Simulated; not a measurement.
```
Ba3SrTi4O12
1.0
    3.96555     4.07686    -0.01551
   -3.96563     4.07696    -0.01545
    0.00008    -0.03077     8.10777
Sr Ba Ti O
1 3 4 12
Direct
  0.98754   0.98682   0.00891
  0.99514   0.99450   0.50438
  0.49603   0.49514   0.00382
  0.49590   0.49516   0.50438
  0.48646   0.98783   0.25825
  0.48775   0.98801   0.76425
  0.98824   0.48617   0.25828
  0.98902   0.48680   0.76423
  0.50925   0.00438   0.99163
  0.50399   0.00348   0.48824
  0.00519   0.50856   0.99161
  0.00421   0.50320   0.48830
  0.25744   0.76431   0.24113
  0.25890   0.76422   0.75041
  0.76527   0.25659   0.24109
  0.76489   0.25825   0.75043
  0.25653   0.25549   0.24040
  0.25851   0.25791   0.74616
  0.75773   0.75671   0.23971
  0.75713   0.75660   0.74688
```

All values below come from PBE (plane waves to 420 eV, PAW). Spin–orbit coupling is left out; the runs are not spin-polarised; PBE gaps are too small against experiment. Its k-point mesh 4×4×3, Fermi–Dirac width 0.01 eV.

Q: Give the composition and order of this alloy cell, and its volume, bond lengths and gap.

A: A 20-atom cell of (Sr,Ba)TiO3 started in the perovskite structure, site fractions Sr 0.250, Ba 0.750, short-range order -0.33 in the first shell of the mixed sites (0 is random, a negative value favours unlike neighbours), space group Cm at the end.
The volume per atom comes out as 13.11 Å³. The Ba–O bonds is 2.861 Å on average, from 2.748 to 3.038 (36) and the Ba–Ti bonds comes out as 3.498 Å on average, from 3.418 to 3.585 (24). The O–Ti bonds is 2.023 Å on average, from 1.848 to 2.243 (24), the O–Sr bonds is 2.835 Å on average, from 2.659 to 3.081 (12) and the check of the structure type is not passed: over a tenth of the atoms count other neighbours than the ideal type within 1.2 times their shortest bond (scaled by covalent radii), so no mixing enthalpy is given. The PBE gap over the mesh and listed points off it is 2.29 eV.
